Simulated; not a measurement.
Where the default PAW files enter, the runs use the earlier of the program's two default sets.

Here is the system:

```
BN
1.0
    2.55394     0.00000     0.00000
    0.00000     4.22685     0.00000
    1.27697     0.00000     2.21178
B N
2 2
Cartesian
  2.55394   0.00118   1.47452
  1.27697   2.11461   0.73726
  2.55394   1.58389   1.47452
  1.27697   3.69731   0.73726
```

Space group of this cell: P6_3mc, wurtzite. The cell is taken as given; by r2SCAN its mean pressure is -5.0 GPa.

The current runs along the normal of the first two printed vectors, the (100) plane. All runs by the program, plane waves and PAW, without spin-orbit coupling; the base is r2SCAN. Gaps are read on a 14×8×14 k-mesh, which misses the K point, where wurtzite BN has its conduction-band minimum. They therefore come out somewhat too wide, and small differences between strained cells are only rough.

```csv
run,mean pressure (GPa),gap (eV),mid-gap κ (1/Å)
base,-5.0,5.85,0.441
all lengths scaled by 0.98,20.3,[?],[?]
all lengths scaled by 1.02,-24.8,5.91,0.430
lda in place of r2scan,-13.9,5.09,0.438
"lengths across the current scaled by 0.98, ions clamped",11.4,[?],[?]
"lengths across the current scaled by 1.02, ions clamped",-18.6,5.80,0.432
"lengths along the current scaled by 0.97, ions clamped",7.3,5.65,0.442
"lengths along the current scaled by 1.03, ions clamped",-15.1,[?],[?]
pbesol in place of r2scan,-6.1,5.09,0.432
```

Q: What belongs in the gaps?

A: 
- all lengths scaled by 0.98, gap (eV): 5.78
- all lengths scaled by 0.98, mid-gap κ (1/Å): 0.451
- lengths across the current scaled by 0.98, ions clamped, gap (eV): 5.77
- lengths across the current scaled by 0.98, ions clamped, mid-gap κ (1/Å): 0.435
- lengths along the current scaled by 1.03, ions clamped, gap (eV): 5.83
- lengths along the current scaled by 1.03, ions clamped, mid-gap κ (1/Å): 0.416
